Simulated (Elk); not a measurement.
Several settings converged on BN (R3m, 2 atoms in the cell)

```yaml
crystal:
  lattice:
    - [0.00000, 1.79846, 1.79846]
    - [1.79846, 0.00000, 1.79846]
    - [1.79846, 1.79846, 0.00000]
  atoms:
    - { symbol: B, position: [0.00803, 0.00803, 0.00803] }
    - { symbol: N, position: [0.25000, 0.25000, 0.25000] }
```

Base method: PBE, all-electron FP-LAPW, Elk's shipped species files, default APW+lo basis run with Elk 10.2.4.

Base settings: xctype = 20; rgkmax = 7; stype = 3; swidth = 0.000734986 Ha; ngridk = 4 4 4.

**The density cutoff**

The mesh stays at the base's, so the ladder's end is converged at best in this setting alone.

Only quantities that move along the ladder and can be compared are tabulated.

| gmaxvr | free energy less the last step's (meV/atom) |
|---|---|
| 9.9 1/bohr | -10.01 |
| 11 1/bohr | -2.33 |
| 12.1 1/bohr | -1.33 |
| 15.6 1/bohr | -0.09 |
| 17.1 1/bohr | -0.05 |
| 19.8 1/bohr | 0.00 |

Coarsest gmaxvr that holds the free energy within 0.5 meV/atom of the last step, with all finer ones: 15.6 1/bohr; the step before is off by 1.3 meV/atom.

**The setting lmaxapw**

The mesh stays at the base's, so the ladder's end is converged at best in this setting alone.

Only quantities that move along the ladder and can be compared are tabulated.

```csv
lmaxapw,free energy less the last step's (meV/atom)
6,-4.11
7,-0.98
9,-0.02
10,0.00
12,0.00
14,0.00
```

Coarsest lmaxapw that holds the free energy within 0.5 meV/atom of the last step, with all finer ones: 9; the step before is off by 0.98 meV/atom.

On the base run: the starting cell has typed, rounded lattice constants, without a prior relaxation at this level. Its lattice was rescaled by up to half a per cent. One atom was moved a little off its site on purpose. Values depend on the basis (sphere radii, cutoffs, local orbitals), which need not be converged. A gap is left out here, as mesh or smearing make it unsure.

Left out of this page: 2 runs of the series outside the window shown, repeating another row's setting, or not comparable.
